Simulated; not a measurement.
H on the 1x1 (110) surface of rutile TiO2 (cut with top plane O), one in a 2x1 cell, energies for each (38.9 Å²). Energies are against ½ H2(g), without zero-point or thermal terms; each row is named by its start.

Host crystal: rutile TiO2, with a band gap (PBE, scalar-relativistic without spin-orbit coupling).

All values below come from PBE (plane waves to 420 eV, PAW).

Slab: 49 atoms, 12.7 Å thick at the start under the adsorbate; k 4x3x1, smearing 0.01 eV, dipole-corrected; 24 atoms held, the rest relaxed; each run with such symmetry as its start has; spin-polarised, no spin-orbit, no U, no dispersion correction.

A negative adsorption energy means that the adsorbate is more stable on the surface than in its reference. Heights count from the host atoms within 0.3 Å of the top one. Moments of ungapped slabs depend on the mesh.

| starting site | E_ads (eV) | height (Å) | nearest host atom (Å) | bonded to | change of the vacuum step (eV) | lateral drift (Å) | moment (μB) |
|---|---|---|---|---|---|---|---|
| top O | 0.20 | 1.01 | O 0.97 | O | -1.85 | 0.0 | 0.6 |
| over Ti at depth 1.1 Å (the six-fold Ti under the row of top O, midway between two of them, where symmetry keeps H from moving sideways to either; the adsorbate is not bonded to the surface) | 2.26 | 3.25 | O 3.57 | none within bonding distance | 0.02 | 0.0 | 1.0 |
| over O at depth 1.2 Å | 0.47 | 0.05 | O 0.98 | O | -0.87 | 0.0 | 0.8 |
